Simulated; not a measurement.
The reference is LaN in the rock salt structure (space group Fm-3m, No. 225; a model cell; relaxed with 0.1 eV smearing).

```xyz
2
Lattice="0.0000 2.6248 2.6248 2.6248 0.0000 2.6248 2.6248 2.6248 0.0000" Properties=species:S:1:pos:R:3 pbc="T T T"
La     2.6248     2.6248     2.6248
N      0.0000     0.0000     0.0000
```

Cartesian axes are those of the cell as printed.

Method: DFT with PBEsol, PAW potentials and a 420 eV plane-wave cutoff, without spin-orbit coupling.

Before the change:

The pressure is 0.0 GPa and the shortest interatomic distance is 2.625 Å.

One thing is altered: compressive biaxial strain of 1.05 % in the plane normal to [110], as in epitaxy on a mismatched substrate; the out-of-plane cell vector and the atoms relax.

Problem. What happens to the pressure, shortest interatomic distance and ratio −ε⊥/ε∥?

Solution. The pressure (mean of the normal stresses, compression positive) goes from zero to 1.7 GPa; the shortest interatomic distance shrinks by 0.028 Å to 2.597 Å; the ratio −ε⊥/ε∥ comes out as 0.77.

Whether these cells are dynamically stable was not tested. The base started in P3_121 and relaxed to Fm-3m at this level. All final runs are without spin polarisation.
